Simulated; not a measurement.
## Al on the 1x1 (0001) surface of hexagonal WC (cut with top plane W), one in a 2x2 cell, started at the site 'bridge W-W (span 2.9 Å)'

Calculation: PBE (plane waves to 420 eV, PAW).

Slab: 29 atoms, 8.4 Å thick at the start under the adsorbate (thin: gaps and levels are the slab's own); k 6x6x1, smearing 0.1 eV, dipole-corrected; 12 atoms held, the rest relaxed; symmetry of the start imposed; no spin, no spin-orbit, no U, no dispersion correction. At the end it is bonded to 3 W. In PBE it is, or lies within 0.03 eV of, the lowest of the starts that converged.

| Property | Value |
|---|---|
| adsorption energy against an atom of fcc Al | 0.30 eV |
| work function of the top face | 4.23 eV |
| change of the work function | -0.67 eV |
| change of the step from the bottom to the top vacuum level, against the clean slab | -0.66 eV |
| energy released by relaxation | 0.31 eV |
| height of the binding atom over the mean of the host atoms within 0.3 Å of the top one | 2.115 Å |
| nearest host atoms of the binding atom | W at 2.71 Å, W at 2.71 Å, W at 2.73 Å |
| largest move of a host atom | 0.03 Å |
| note | the adsorbate left its starting site by 0.8 Å |
| cost | about 20 core-minutes (a rough figure) |

A negative adsorption energy means that the adsorbate is more stable on the surface than in its reference.
